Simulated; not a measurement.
Base system: HgS in the zinc blende structure (space group F-43m, No. 216; a = 5.876 Å). Axes: x, y, z lie along the cube axes.

The values are results of PBEsol (plane waves to 420 eV, PAW, spin-orbit coupling left out), not measurements.

One thing is altered: tensor shear ε_xy = +1.71 % (engineering shear γ = 0.0342), atoms relaxed at fixed cell.

Problem. Predict the new energy relative to the base.

Solution. The energy rises by 2.3 meV/atom.

Problem. Estimate the effect on the valley order.

Solution. The valley order (the lowest conduction-band minima on the path, energy above the VBM, named in the base's zone) is Γ 0.02 eV; L along [1-1-1] 1.35 eV.

Problem. How does this affect the largest internal atomic displacement?

Solution. The largest internal atomic displacement comes out as 0.028 Å.

With Hg present, leaving out spin-orbit coupling can change the band edges. The cells carry an imposed strain or load. Stability against distortions was not tested. All final runs are without spin polarisation.

The program is a first-principles code.
